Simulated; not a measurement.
**ZnS under a change: pressure 7.5 GPa**

The parent structure is ZnS (space group R3m, No. 160; a = 3.784 Å, c = 27.900 Å (hexagonal axes)).

Perturbation: cell and atoms relaxed at a pressure of 7.5 GPa.

All numbers come from PBEsol (PAW; 420 eV plane waves; without spin-orbit coupling). Γ-centred 10×10×10 mesh, Fermi–Dirac width 0.05 eV.

Volume per atom: 17.74 Å³ (base 19.22 Å³)
Density: 4.56 g/cm³ (base 4.21 g/cm³)
Lattice parameter a: 3.681 Å (base 3.784 Å)
c/a ratio: 7.391 (base 7.374)
Shortest interatomic distance: 2.256 Å (base 2.318 Å)
Enthalpy H = E + PV relative to the base's energy: +0.86 eV/atom
Band gap: 2.48 eV (base 2.13 eV)
Gap character: direct at Γ (base direct at Γ)
Mean gap deformation potential ΔEg/Δln V: -4.4 eV
Width of the top valence band: 1.91 eV (base 1.67 eV)
Electron mass: 0.17 mₑ along c, 0.19 mₑ across (at Γ) (base 0.16 mₑ along c, 0.17 mₑ across (at Γ))
Valence-band top at Γ (three highest levels, from the VBM): 0.00, 0.00, -0.09 eV (base 0.00, 0.00, -0.06 eV)
Valley order (the lowest conduction-band minima on the path, energy above the VBM, named in the base's zone): Γ 2.48 eV; L (0, 0, 1/2) 3.10 eV; F (1/2, 0, 1/2) 3.17 eV (base Γ 2.13 eV; L (0, 0, 1/2) 3.18 eV; F (1/2, 0, 1/2) 3.20 eV)

Final structure:

```
ZnS
1.0
    1.84070     1.06273     9.06994
   -1.84070     1.06273     9.06994
    0.00000    -2.12546     9.06994
Zn S
3 3
Direct
  0.99995   0.99995   0.99995
  0.77760   0.77760   0.77760
  0.55532   0.55532   0.55532
  0.91684   0.91684   0.91684
  0.47225   0.47225   0.47225
  0.69469   0.69469   0.69469
```

Load acts through the strain it causes; cell and atoms are relaxed under it. Masses are band curvatures over ±0.01 Å⁻¹ around the edge. Whether these cells are dynamically stable was not tested. Competing high-pressure phases were not computed. This is not the structure that ZnS has at room temperature and ambient pressure.
